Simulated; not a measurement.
# Li, response to strain

Consider Li in the bcc (W type) structure (space group Im-3m, No. 229; a = 3.435 Å; relaxed with 0.1 eV smearing). Axes: x, y, z lie along the cube axes.

Strains are applied to the cell and any free atomic positions relax.

The values are results of PBE, PAW, 420 eV (no SOC), not measurements.

Notes on the quantities. energy relative to the base: free energy F.

```tsv
change	energy relative to the base	volume per atom
base	0 meV/atom	20.27 Å³
uniaxial strain ε_zz = −3.00 %	+0.9 meV/atom	19.66 Å³
uniaxial strain ε_zz = −2.50 %	+0.6 meV/atom	19.76 Å³
uniaxial strain ε_zz = −2.00 %	+0.4 meV/atom	19.86 Å³
uniaxial strain ε_zz = −1.50 %	+0.2 meV/atom	19.96 Å³
uniaxial strain ε_zz = −1.00 %	+0.1 meV/atom	20.07 Å³
uniaxial strain ε_zz = −0.50 %	0.0 meV/atom	20.17 Å³
uniaxial strain ε_zz = +2.00 %	+0.3 meV/atom	20.67 Å³
uniaxial strain ε_zz = +2.50 %	+0.5 meV/atom	20.77 Å³
uniaxial strain ε_zz = +3.00 %	+0.8 meV/atom	20.88 Å³
```

Whether these cells are dynamically stable was not tested.
